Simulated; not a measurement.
Step 9 of a relaxation of a melt-quenched model of amorphous hafnium silicate (Hf6Si18O48). It is a model cell: composition and starting density were chosen by hand, and all elements were melted together.

```yaml
crystal:
  lattice:
    - [10.19474, 0.00000, 0.00000]
    - [0.00000, 10.19474, 0.00000]
    - [0.00000, 0.00000, 10.19474]
  atoms:
    - { symbol: Hf, position: [0.07588, 0.05489, 0.44806] }
    - { symbol: Hf, position: [0.72238, 0.00647, 0.71078] }
    - { symbol: Hf, position: [0.93391, 0.74379, 0.82420] }
    - { symbol: Hf, position: [0.28893, 0.97637, 0.68121] }
    - { symbol: Hf, position: [0.99604, 0.63413, 0.20100] }
    - { symbol: Hf, position: [0.50063, 0.23383, 0.47621] }
    - { symbol: Si, position: [0.75529, 0.96397, 0.39412] }
    - { symbol: Si, position: [0.68104, 0.67927, 0.30919] }
    - { symbol: Si, position: [0.69300, 0.18783, 0.21021] }
    - { symbol: Si, position: [0.47261, 0.88825, 0.88077] }
    - { symbol: Si, position: [0.24109, 0.77646, 0.38137] }
    - { symbol: Si, position: [0.32232, 0.27892, 0.95937] }
    - { symbol: Si, position: [0.39582, 0.63287, 0.77339] }
    - { symbol: Si, position: [0.97120, 0.30121, 0.26716] }
    - { symbol: Si, position: [0.29668, 0.50047, 0.51744] }
    - { symbol: Si, position: [0.22501, 0.56849, 0.99987] }
    - { symbol: Si, position: [0.18130, 0.12327, 0.15319] }
    - { symbol: Si, position: [0.67501, 0.55231, 0.83639] }
    - { symbol: Si, position: [0.62986, 0.26532, 0.91613] }
    - { symbol: Si, position: [0.08703, 0.20275, 0.76920] }
    - { symbol: Si, position: [0.06075, 0.96922, 0.93113] }
    - { symbol: Si, position: [0.42108, 0.74720, 0.15894] }
    - { symbol: Si, position: [0.00993, 0.46307, 0.63419] }
    - { symbol: Si, position: [0.72373, 0.47529, 0.54309] }
    - { symbol: O, position: [0.56237, 0.21930, 0.29517] }
    - { symbol: O, position: [0.12888, 0.10974, 0.63869] }
    - { symbol: O, position: [0.31124, 0.64088, 0.11256] }
    - { symbol: O, position: [0.40682, 0.09296, 0.57901] }
    - { symbol: O, position: [0.81044, 0.66567, 0.21740] }
    - { symbol: O, position: [0.38823, 0.54816, 0.64159] }
    - { symbol: O, position: [0.64575, 0.33667, 0.54999] }
    - { symbol: O, position: [0.68966, 0.17353, 0.80026] }
    - { symbol: O, position: [0.45647, 0.83675, 0.03001] }
    - { symbol: O, position: [0.38853, 0.01720, 0.84730] }
    - { symbol: O, position: [0.00418, 0.59619, 0.71837] }
    - { symbol: O, position: [0.67482, 0.56058, 0.41621] }
    - { symbol: O, position: [0.40455, 0.79513, 0.75299] }
    - { symbol: O, position: [0.25909, 0.41542, 0.01226] }
    - { symbol: O, position: [0.00228, 0.22687, 0.40556] }
    - { symbol: O, position: [0.81378, 0.29076, 0.23755] }
    - { symbol: O, position: [0.69853, 0.40971, 0.90410] }
    - { symbol: O, position: [0.21915, 0.88113, 0.50551] }
    - { symbol: O, position: [0.77864, 0.65546, 0.89625] }
    - { symbol: O, position: [0.31398, 0.18659, 0.08929] }
    - { symbol: O, position: [0.88344, 0.45599, 0.53501] }
    - { symbol: O, position: [0.66171, 0.19350, 0.05443] }
    - { symbol: O, position: [0.15031, 0.99952, 0.05794] }
    - { symbol: O, position: [0.91226, 0.95744, 0.42504] }
    - { symbol: O, position: [0.20050, 0.07031, 0.30161] }
    - { symbol: O, position: [0.47084, 0.29115, 0.90460] }
    - { symbol: O, position: [0.86769, 0.88336, 0.70751] }
    - { symbol: O, position: [0.35375, 0.83110, 0.27870] }
    - { symbol: O, position: [0.68899, 0.81891, 0.38742] }
    - { symbol: O, position: [0.13758, 0.89487, 0.80989] }
    - { symbol: O, position: [0.68063, 0.03959, 0.51831] }
    - { symbol: O, position: [0.26006, 0.61593, 0.85273] }
    - { symbol: O, position: [0.00156, 0.10913, 0.86791] }
    - { symbol: O, position: [0.14923, 0.45530, 0.55684] }
    - { symbol: O, position: [0.01375, 0.45585, 0.26658] }
    - { symbol: O, position: [0.07057, 0.60785, 0.02122] }
    - { symbol: O, position: [0.55114, 0.67472, 0.21556] }
    - { symbol: O, position: [0.22899, 0.23454, 0.83490] }
    - { symbol: O, position: [0.69097, 0.55687, 0.67693] }
    - { symbol: O, position: [0.28970, 0.63070, 0.42590] }
    - { symbol: O, position: [0.52136, 0.59602, 0.86412] }
    - { symbol: O, position: [0.73717, 0.03901, 0.25371] }
    - { symbol: O, position: [0.36958, 0.37440, 0.45530] }
    - { symbol: O, position: [0.95006, 0.86611, 0.98016] }
    - { symbol: O, position: [0.00330, 0.32998, 0.72760] }
    - { symbol: O, position: [0.05777, 0.22724, 0.15199] }
    - { symbol: O, position: [0.10014, 0.75648, 0.30759] }
    - { symbol: O, position: [0.62152, 0.89727, 0.83070] }
```

Method: PBE, scalar-relativistic without spin-orbit coupling (plane waves to 420 eV, PAW). Sampling: the zone centre alone; Fermi-Dirac width 0.02 eV; no spin polarisation.

Task: List the forces that the calculation returns.

Result: 
```
atom     Fx     Fy     Fz
----  -----  -----  -----
Hf1   -0.14   0.02  -0.02
Hf2   -0.11   0.08  -0.01
Hf3    0.03   0.21   0.13
Hf4   -0.05  -0.13   0.08
Hf5    0.00  -0.26   0.14
Hf6    0.05   0.02  -0.01
Si7   -0.02   0.03   0.01
Si8    0.03   0.01  -0.02
Si9    0.03   0.00   0.00
Si10  -0.21   0.01  -0.03
Si11  -0.01   0.03  -0.06
Si12  -0.02   0.01   0.07
Si13  -0.02   0.05   0.03
Si14   0.04   0.18  -0.04
Si15   0.01   0.00   0.00
Si16  -0.06   0.02  -0.04
Si17  -0.02  -0.03  -0.08
Si18  -0.02   0.01   0.02
Si19   0.00   0.02  -0.03
Si20  -0.07  -0.03   0.08
Si21   0.01  -0.16  -0.12
Si22  -0.03   0.01   0.02
Si23  -0.04  -0.06   0.02
Si24   0.01   0.03  -0.03
O25   -0.03   0.00   0.05
O26    0.01   0.01   0.00
O27    0.09   0.03   0.08
O28   -0.03   0.01  -0.03
O29   -0.09   0.04   0.02
O30   -0.03  -0.03   0.01
O31   -0.03  -0.03   0.00
O32   -0.02  -0.01  -0.02
O33    0.04  -0.03  -0.02
O34    0.08  -0.01   0.05
O35    0.06  -0.07  -0.05
O36   -0.04   0.01   0.04
O37    0.04   0.03  -0.01
O38    0.01  -0.06  -0.11
O39    0.05  -0.11   0.07
O40   -0.03  -0.02  -0.03
O41    0.01   0.00  -0.01
O42    0.01  -0.01  -0.01
O43    0.01   0.00  -0.01
O44    0.03  -0.01   0.04
O45    0.00   0.02   0.00
O46   -0.02  -0.04   0.02
O47    0.05   0.04   0.10
O48    0.16   0.02   0.00
O49    0.04  -0.03   0.05
O50    0.05   0.00   0.00
O51    0.00  -0.03   0.01
O52   -0.02  -0.03   0.00
O53   -0.06  -0.04   0.04
O54   -0.02   0.05  -0.03
O55    0.05  -0.02   0.02
O56    0.04   0.00   0.02
O57   -0.03   0.07  -0.02
O58   -0.03   0.05  -0.02
O59   -0.04   0.17  -0.04
O60    0.04  -0.02  -0.12
O61    0.01   0.01  -0.04
O62   -0.03   0.04  -0.03
O63    0.04  -0.02   0.00
O64    0.08   0.06   0.01
O65    0.01   0.00  -0.01
O66   -0.01   0.02  -0.03
O67    0.02  -0.06  -0.03
O68   -0.03  -0.04  -0.06
O69    0.05  -0.04  -0.02
O70   -0.02  -0.03  -0.01
O71    0.02   0.05   0.05
O72    0.09   0.01  -0.03
```
(forces in eV/Å)
